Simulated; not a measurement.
Starting geometry of a relaxation of a model of amorphous Zr20O45Nb2, as a machine-learned potential (CHGNet) left it. It is a model cell: composition and starting density were chosen by hand, and all elements were melted together.

```xyz
67
Lattice="9.5325 0.0000 0.0000 0.0000 9.5325 0.0000 0.0000 0.0000 9.5325" Properties=species:S:1:pos:R:3 pbc="T T T"
Zr     5.4737     7.1426     2.1050
Zr     8.5149     7.3795     3.4630
Zr     2.4021     5.8567     2.9456
Zr     6.6109     9.4677     5.4721
Zr     4.7714     6.3735     5.4421
Zr     1.5835     2.2740     1.7716
Zr     2.4847     3.3401     5.4598
Zr     3.9300     0.1352     7.3324
Zr     7.8063     5.8267     6.9264
Zr     9.3659     1.6767     4.6815
Zr     6.1223     3.4256     4.1475
Zr     7.3799     8.5334     8.8672
Zr     3.8207     0.8045     3.5087
Zr     7.3909     1.0310     2.0505
Zr     7.6097     4.8718     0.7324
Zr     6.9353     2.1694     7.7905
Zr     0.9106     0.9421     7.6890
Zr     1.6332     8.2885     0.6710
Zr     1.3366     4.5586     8.9355
Zr     1.5764     6.8792     6.3378
O      5.9632     0.1698     7.5765
O      0.0317     4.4983     0.9404
O      6.0431     1.1997     3.5723
O      3.8139     2.0341     1.7618
O      2.7267     7.0608     4.5904
O      2.6132     4.1698     1.4857
O      0.7367     7.1489     2.3749
O      4.4752     0.0019     5.3285
O      2.8820     1.7763     6.9101
O      7.3957     5.9718     2.4837
O      9.5159     8.9555     9.0888
O      5.4053     7.8152     9.5093
O      7.3610     8.5058     1.7344
O      5.5464     5.9134     7.4684
O      4.1457     2.8528     4.3661
O      8.3473     9.4016     4.1515
O      7.4506     7.8529     6.8719
O      1.2344     2.4323     9.2349
O      2.5954     9.4813     8.8509
O      4.5765     5.6096     3.4281
O      3.1027     5.1460     6.1883
O      1.8286     1.7208     4.0077
O      6.4777     5.0367     5.3918
O      9.2186     6.6449     5.2194
O      3.4735     4.5263     8.7776
O      1.5058     4.4058     3.9650
O      7.3856     1.0675     0.0113
O      0.6622     2.6295     6.3057
O      3.7873     7.5689     7.0299
O      0.3148     5.3104     7.3161
O      6.3760     3.2464     1.7950
O      1.4052     8.8926     6.4706
O      2.0267     0.2364     1.9551
O      9.2429     1.6806     2.3264
O      8.4246     0.9361     6.7066
O      8.1172     3.0626     4.1479
O      5.0967     2.4856     8.8144
O      2.0323     6.6557     8.6066
O      6.2511     2.2108     5.9145
O      7.8854     6.4950     9.0435
O      7.5791     4.0271     8.2577
O      4.5482     8.7922     2.5495
O      5.4028     5.3443     0.6708
O      3.3122     6.8872     1.2068
O      6.2513     7.6436     4.4071
Nb     4.1591     6.4302     8.7355
Nb     4.5199     3.5008     0.7252
```

Calculation: PBE, scalar-relativistic without spin-orbit coupling (plane waves to 420 eV, PAW). Sampling: the zone centre alone; Fermi-Dirac width 0.02 eV; no spin polarisation. The cell is held.

Neighbours within Zr-Zr 3.41 Å, Zr-O 2.72 Å, Zr-Nb 3.27 Å, O-O 1.58 Å, O-Nb 2.53 Å, Nb-Nb 3.12 Å count as bonded. Two cations that share two anions don't count as bonded, nor two that share one unless they lie closer than Zr-Zr 3.32 Å, Zr-Nb 3.18 Å, Nb-Nb 3.04 Å.

### Question
What does the relaxation do?

### Answer
The energy falls by 8 meV/atom in 11 steps, and the largest force component goes from 0.64 to 0.015 eV/Å. The calculation finished and met its thresholds. Stress components of up to 3.6 GPa stay. Mean coordination at one set of cut-offs (metal atoms count anions alone where O, N, F or Cl are present): Zr 6.45 to 6.50, O 3.16 to 3.18, Nb 6.50 to 6.50.

### Question
Which 6 atoms move most, and how (Å, apart from the cell's own change and a common shift)?

### Answer

```tsv
atom	dx	dy	dz
O46	0.13	-0.32	-0.34
Zr6	0.03	0.21	0.18
O55	0.04	0.06	0.24
O26	0.03	0.10	-0.19
Zr11	0.08	-0.11	0.15
O56	0.02	-0.19	0.04
```
